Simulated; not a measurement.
# SnO: thickness series

Take SnO (space group Cmce, No. 64, after relaxation from a Cmc2_1 start; a = 4.5089 Å, b = 5.1626 Å, c = 12.1443 Å; a layered crystal, not the usual tetragonal litharge-type phase of SnO) as the base.

Free-standing slabs (4 atom(s) a layer) normal to the stacking axis with 15 Å of vacuum; in-plane cell relaxed.

Levels (PAW): r2SCAN+rVV10 (500 eV, scalar-relativistic without spin-orbit coupling); HSE06 (420 eV, spin-orbit coupling left out).

Band gaps by level, all at the geometries relaxed with r2SCAN+rVV10:

| case | r2SCAN+rVV10 | HSE06 |
|---|---|---|
| base | 1.64 eV | 2.10 eV |
| 1 layer | 2.51 eV | … |
| 2 layers | 2.21 eV | … |

### Question
Some entries are withheld; estimate them.

### Answer

- 1 layer, HSE06: 2.97 eV
- 2 layers, HSE06: 2.64 eV

Single points use the geometry relaxed with r2SCAN+rVV10. The hybrid gap comes from the SCF mesh plus the semilocal run's edge points and a few special points and is an upper bound. Stability against distortions was not tested.
